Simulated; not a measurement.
PbS in the rock salt structure (space group Fm-3m, No. 225)

```
CELL_PARAMETERS angstrom
      0.00000     2.98725     2.98725
      2.98725     0.00000     2.98725
      2.98725     2.98725     0.00000
ATOMIC_POSITIONS crystal
  S  0.00000 0.00000 0.00000
  Pb 0.50000 0.50000 0.50000
```

Calculations: DFT with r2SCAN, PAW potentials and a 500 eV plane-wave cutoff, spin-orbit coupling left out. k-mesh 10×10×10 (Γ-centred); smearing 0.05 eV (Fermi–Dirac).

```yaml
volume_per_atom: 26.66 Å³
density: 7.45 g/cm³
band_gap: 0.69 eV, direct at L
electron_mass: 0.18 mₑ along k, 0.17 mₑ across
Lowest conduction-band minima above the VBM: L along ⟨111⟩ 0.69 eV; a point along ⟨110⟩, about 0.6 Å⁻¹ from Γ 1.58 eV
total_energy: -6414.001 eV/atom (σ→0; compares only within this code and set-up)
```

Spin-orbit coupling, missing from the scalar runs, can matter with Pb. Effective masses come from finite differences of ±0.01 Å⁻¹. Along k means along the line from Γ to the band edge. Stability against distortions was not tested.
